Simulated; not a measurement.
Lowest of 13 computed structures of the (331) face of diamond against the chemical potentials of H and Cl, with its surface energy in J/m². Each slab's bottom is built like the top and closed by H; its share is half the symmetric H-closed slab's excess energy. Atoms count from the bulk crystal, ½ H2 and ½ Cl2 at 0 K; no zero-point or thermal terms; pairings within the small cells named, not the largest reconstructions. Small differences also carry the error of unlike k-meshes. Structures: A: H on every dangling bond; B: Cl on a one-bond C at depth 0.0 Å, H on the other 5 dangling bonds.

The numbers are results of PBE (plane waves to 420 eV, PAW), not measurements.

```json
[
 {"Δμ(H) (eV)": "-1.6", "Δμ(Cl) = -2.6 eV": "A 4.60", "Δμ(Cl) = -2.2 eV": "A 4.60", "Δμ(Cl) = -1.9 eV": "…", "Δμ(Cl) = -1.6 eV": "…", "Δμ(Cl) = -1.3 eV": "B 4.33"},
 {"Δμ(H) (eV)": "-1.3", "Δμ(Cl) = -2.6 eV": "A 3.56", "Δμ(Cl) = -2.2 eV": "A 3.56", "Δμ(Cl) = -1.9 eV": "A 3.56", "Δμ(Cl) = -1.6 eV": "A 3.56", "Δμ(Cl) = -1.3 eV": "B 3.46"},
 {"Δμ(H) (eV)": "-1.0", "Δμ(Cl) = -2.6 eV": "A 2.53", "Δμ(Cl) = -2.2 eV": "A 2.53", "Δμ(Cl) = -1.9 eV": "A 2.53", "Δμ(Cl) = -1.6 eV": "…", "Δμ(Cl) = -1.3 eV": "A 2.53"},
 {"Δμ(H) (eV)": "-0.7", "Δμ(Cl) = -2.6 eV": "A 1.49", "Δμ(Cl) = -2.2 eV": "A 1.49", "Δμ(Cl) = -1.9 eV": "A 1.49", "Δμ(Cl) = -1.6 eV": "A 1.49", "Δμ(Cl) = -1.3 eV": "…"},
 {"Δμ(H) (eV)": "-0.4", "Δμ(Cl) = -2.6 eV": "A 0.45", "Δμ(Cl) = -2.2 eV": "A 0.45", "Δμ(Cl) = -1.9 eV": "A 0.45", "Δμ(Cl) = -1.6 eV": "A 0.45", "Δμ(Cl) = -1.3 eV": "A 0.45"}
]
```

Fill in the missing entries.


- -1.6, Δμ(Cl) = -1.9 eV: A 4.60
- -1.6, Δμ(Cl) = -1.6 eV: B 4.50
- -1.0, Δμ(Cl) = -1.6 eV: A 2.53
- -0.7, Δμ(Cl) = -1.3 eV: A 1.49
